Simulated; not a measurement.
KNbO3 under load, as the cubic perovskite strained along [111] (space group R-3m), with Nb held at the cell centre and so without the ferroelectric displacements of the real crystal at 300 K, PBEsol with spin-orbit coupling, rigid bands. Condition of this run: uniaxial stress along [111] of 1 GPa (compression positive) (the target of the relaxation). Band gap 1.48 eV, N_c = 2.21e19 cm⁻³ and N_v = 3.85e20 cm⁻³ at 300 K, conductivity masses of 0.461 mₑ (electrons) and 2.00 mₑ (holes). Take k_BT = 0.02585 eV.

Problem. What built-in voltage has an abrupt junction with N_A = 1e16 and N_D = 1e17 cm⁻³, all dopants ionised?

Solution. V_bi = E_g/e − (k_BT/e) ln(N_c N_v/(N_A N_D)) = 1.48 − 0.02585 × 15.96 = 1.07 V, for the computed gap.

Problem. Find the intrinsic carrier density and the intrinsic Fermi level.

Solution. n_i = √(N_c N_v) exp(−E_g/2k_BT) = 9.22e19 × exp(−1.48/(2 × 0.02585)) = 3.4e7 cm⁻³. The level lies (k_BT/2) ln(N_v/N_c) = 37 meV from mid-gap (positive towards the conduction band). Each 0.1 eV added to the gap lowers n_i by a factor of 6.9.

Problem. What thermal injection velocity √(2k_BT/πm) limits a ballistic channel?

Solution. 7.92e6 cm/s for electrons and 3.80e6 cm/s for holes, a ratio of √(m_h/m_e) = 2.08, for dilute carriers.

Rigid bands with the computed gap; masses take one relaxation time for all states.
